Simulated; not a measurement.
Starting structure for C on the 1x1 (100) surface of monoclinic ZrO2 (cut with top plane 2 O), one in a 1x1 cell, started at the site 'hollow O-O-O over O at depth 6.9 Å'.

Host crystal: monoclinic ZrO2, with a band gap (PBE, scalar-relativistic without spin-orbit coupling).

```yaml
crystal:
  lattice:
    - [5.24177, 0.00000, 0.00000]
    - [0.00000, 5.37884, 0.00000]
    - [0.00000, 0.00000, 29.00000]
  atoms:
    - { symbol: O, position: [0.19624, 0.87249, 0.33776] }
    - { symbol: O, position: [0.30376, 0.37249, 0.33776] }
    - { symbol: Zr, position: [0.07348, 0.16444, 0.37438] }
    - { symbol: Zr, position: [0.42652, 0.66444, 0.37438] }
    - { symbol: O, position: [0.74107, 0.90195, 0.40069] }
    - { symbol: O, position: [0.75893, 0.40195, 0.40069] }
    - { symbol: O, position: [0.24260, 0.43749, 0.42438] }
    - { symbol: O, position: [0.25740, 0.93749, 0.42438] }
    - { symbol: Zr, position: [0.55443, 0.17422, 0.45111] }
    - { symbol: Zr, position: [0.94557, 0.67422, 0.45111] }
    - { symbol: O, position: [0.66766, 0.50149, 0.48762] }
    - { symbol: O, position: [0.83234, 0.00149, 0.48762] }
    - { symbol: O, position: [0.16766, 0.67438, 0.51238] }
    - { symbol: O, position: [0.33234, 0.17438, 0.51238] }
    - { symbol: Zr, position: [0.05443, 0.00165, 0.54889] }
    - { symbol: Zr, position: [0.44557, 0.50165, 0.54889] }
    - { symbol: O, position: [0.74260, 0.73839, 0.57562] }
    - { symbol: O, position: [0.75740, 0.23839, 0.57562] }
    - { symbol: O, position: [0.24107, 0.27393, 0.59931] }
    - { symbol: O, position: [0.25893, 0.77393, 0.59931] }
    - { symbol: Zr, position: [0.57348, 0.01144, 0.62562] }
    - { symbol: Zr, position: [0.92652, 0.51144, 0.62562] }
    - { symbol: O, position: [0.69624, 0.30339, 0.66224] }
    - { symbol: O, position: [0.80376, 0.80339, 0.66224] }
    - { symbol: C, position: [0.19624, 0.46226, 0.69948] }
```

Calculation: PBE (plane waves to 420 eV, PAW).

Model: 25-atom slab, 9.4 Å thick at the start under the adsorbate (thin: gaps and levels are the slab's own), 4x4x1 mesh, Fermi-Dirac 0.01 eV, dipole correction, 12 atoms held, the rest relaxed; no symmetry held; spin-polarised, no spin-orbit, no U, no dispersion correction. Held atoms (counted from 1): 1, 2, 3, 4, 5, 6, 7, 8, 9, 10, 11, 12.

Which atoms move most when this structure relaxes, how far, and what energy is gained?

the energy falls by 3.31 eV; the adsorbate paired with a surface O atom. The run ends with a moment of 0.0 μB a cell. At the end it is bonded to O + 2 Zr. In PBE this state lies 0.07 eV over the lowest of the starts that converged ('bridge O-O (span 5.4 Å)', where the adsorbate paired with a surface O atom). Moves over a fifth of the largest (Å, atoms counted from 1):

```
atom     Δx     Δy     Δz
----  -----  -----  -----
C25    0.59  -0.78  -1.02
O23   -0.76   0.28   0.05
O18   -0.04  -0.02   0.30
```

Path of the relaxation:

```csv
step,E − E_final (eV),largest force component (eV/Å)
1,3.314,0.995
4,2.617,1.577
6,1.383,2.480
9,0.317,1.648
11,0.132,1.053
14,0.051,0.286
16,0.015,0.426
21,0.000,0.026
```
